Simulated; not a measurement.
zinc blende BeTe, (110) cell, strained to GaAs (held in plane at the lattice of GaAs) (the substrate's cell is 0.1 % off cubic on its mesh, so the two in-plane strains differ): strain +1.48 and +1.38 % in plane, -0.61 % along the normal after relaxing.

```
CELL_PARAMETERS angstrom
      4.06417     0.00000     0.00000
      0.00000     5.74176     0.00000
      0.00000     0.00000     3.98038
ATOMIC_POSITIONS crystal
  Be 0.00000 0.00111 0.00000
  Te 0.50000 0.24889 0.00000
  Be 0.50000 0.50111 0.50000
  Te 0.00000 0.74889 0.50000
```

Levels used, each named beside its values: PBE (plane waves to 420 eV, PAW); r2SCAN (plane waves to 500 eV, PAW); PBE with spin-orbit coupling (plane waves to 420 eV, PAW); HSE06 (plane waves to 420 eV, PAW); HSE06 with spin-orbit coupling (plane waves to 420 eV, PAW). Geometries and values that name no level are of the first. Values not marked SOC have no spin–orbit coupling. Its k-point mesh 8×6×8, Fermi–Dirac width 0.01 eV. HSE06 ran on meshes of its own (5×4×5, 4×3×4); its edges and gaps are taken over the mesh and over extra points off it, mostly where PBE has its edges.

All levels ran on one geometry.

```csv
level,mesh,gap (eV),valence edge over the mean potential (eV),conduction edge (eV)
PBE,8×6×8,1.97,0.87,2.84
r2SCAN,8×6×8,2.31,0.71,3.03
HSE06,5×4×5,[?],[?],[?]
PBE+SOC,8×6×8,1.72,1.12,2.84
HSE06+SOC,4×3×4,[?],[?],[?]
```

Problem. Fill in the missing entries.

Solution. 
- HSE06, gap (eV): 2.64
- HSE06, valence edge over the mean potential (eV): 0.42
- HSE06, conduction edge (eV): 3.06
- HSE06+SOC, gap (eV): 2.37
- HSE06+SOC, valence edge over the mean potential (eV): 0.69
- HSE06+SOC, conduction edge (eV): 3.07
